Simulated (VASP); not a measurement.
## SiC: band gap against strain

SiC (zinc blende, F-43m, 10.499 Å³/atom and stress up to 0.14 GPa in the relaxed cell, cube axes along x, y and z) under an engineering shear γ in the xy plane. PBE in VASP (plane waves, PAW), 600 eV, 12×12×12 Γ-centred mesh, Gaussian smearing 0.05 eV; ions are relaxed, or left where forces stay under 0.02 eV/Å, within the symmetry of each cell. Gaps are the smallest on the run's k-mesh, which can miss an edge that lies off it, without spin-orbit coupling; in all rows the valence edge lies at Γ and the conduction edge at about 1.4 Å⁻¹ from Γ.

Here s stands for strain and Eg for gap.

| strain (%) | gap (eV) |
|---|---|
| 0.00 | 1.37 |
| 0.50 | 1.35 |
| 1.00 | 1.32 |
| 1.50 | 1.29 |
| 3.00 | ? |

Q: Fit Eg against s with a straight line, and predict the withheld value at s = 3.00.

A: Means: s 0.75000, Eg 1.333. About the means, the sum of products is -0.067500 and the sum of squares of s is 1.2500; the slope is their ratio. Least squares gives Eg = 1.373 - 0.0540·s. Residuals (row less fit): -0.003, 0.004, 0.001, -0.002; standard error 0.004 (degrees of freedom: 2). Over these rows the gap moves by -5.4 ± 0.3 eV per unit strain. At the withheld row, Eg = 1.373 - 0.0540 × 3.0 = 1.211 eV. The calculation gives 1.18 eV, 0.031 eV below the prediction (16.3 % of the range of Eg in the table). The row lies outside the fitted rows, so this is an extrapolation. The scatter of the fitted rows lies at the last printed digit.

Rows are the converged runs of the series near zero and its far end, less any whose ions stayed unrelaxed beside relaxed ones; series whose fitted rows scatter by over a few per cent of the range, as at a crossing or softening among them, aren't shown in this form. Most that stay on the fit to the last digits aren't either.
